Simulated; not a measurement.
## (Ga,Al)2O3: Al$_{3}$Ga$_{5}$O$_{12}$

A 40-atom cell of (Ga,Al)2O3 started in the beta-gallia structure, site fractions Ga 0.625, Al 0.375, short-range order +0.27 in the first shell of the mixed sites (0 is random, a negative value favours unlike neighbours), space group P1 at the end.

The mixing enthalpy is taken against the end members in the beta-gallia type (which need not be the stable form of Al2O3), relaxed in the same cell and mesh.

The numbers are results of PBE (plane waves to 420 eV, PAW), not measurements. No spin–orbit coupling; PBE gaps are too small against experiment. Its k-point mesh 4×2×4, Fermi–Dirac width 0.01 eV.

| Quantity | Result |
|---|---|
| volume per atom | 10.47 Å³ |
| Ga–O bonds | 1.955 Å on average, from 1.844 to 2.157 (50) |
| Al–O bonds | 1.897 Å on average, from 1.778 to 2.102 (30) |
| mixing enthalpy per site of the mixed sublattice | 21 meV |
| departure of the mean lattice parameter from Vegard's line | under 0.15 %, inside the noise of the relaxations |
| PBE gap over the mesh and listed points off it | 2.61 eV |

```xyz
40
Lattice="0.0000 -6.0569 -0.0011 11.9287 -0.0006 -2.9224 -0.0001 0.0011 5.7959" Properties=species:S:1:pos:R:3 pbc="T T T"
Ga     1.0009     0.0009     4.3395
Ga     1.0057    -3.0271     4.3330
Al     7.1024    -1.4987     2.8899
Ga     7.0858    -4.5561     2.8866
Al    10.7930    -0.0021    -1.4815
Al    10.8056    -3.0276    -1.4913
Ga     4.9384    -1.5008     0.0000
Ga     4.9406    -4.5562     0.0022
Al     7.9217    -0.0112    -0.0723
Ga     7.9099    -3.0207    -0.1259
Ga     1.8191    -1.5143     1.3661
Ga     1.8169    -4.5423     1.3716
Ga     4.0951    -0.0044     2.9645
Ga     4.1110    -3.0222     2.9648
Al    10.0163    -1.5069     1.5166
Al    10.0217    -4.5472     1.5233
O      1.9151     0.0037     0.1468
O      1.9081    -3.0317     0.1465
O      7.9201    -1.4550    -1.3177
O      7.9677    -4.6021    -1.2813
O     10.0302     0.0013     2.6959
O      9.9990    -3.0278     2.7015
O      4.0052    -1.5129     4.2001
O      4.0404    -4.5427     4.1855
O      2.0299     0.0029     2.7609
O      2.0363    -3.0304     2.7587
O      8.0869    -1.4615     1.3536
O      8.1130    -4.5930     1.2993
O      9.8559    -0.0171     0.0896
O      9.8914    -3.0151     0.1020
O      3.8930    -1.5134     1.5699
O      3.9072    -4.5431     1.5754
O      6.0276    -0.0001     0.0540
O      5.9768    -3.0284     0.0622
O     11.7587    -1.5134    -1.4439
O     11.7524    -4.5447    -1.4395
O      6.0663    -0.0546     2.8365
O      6.1054    -2.9739     2.8548
O     -0.0484    -1.5144     4.2794
O     -0.0503    -4.5402     4.2747
```
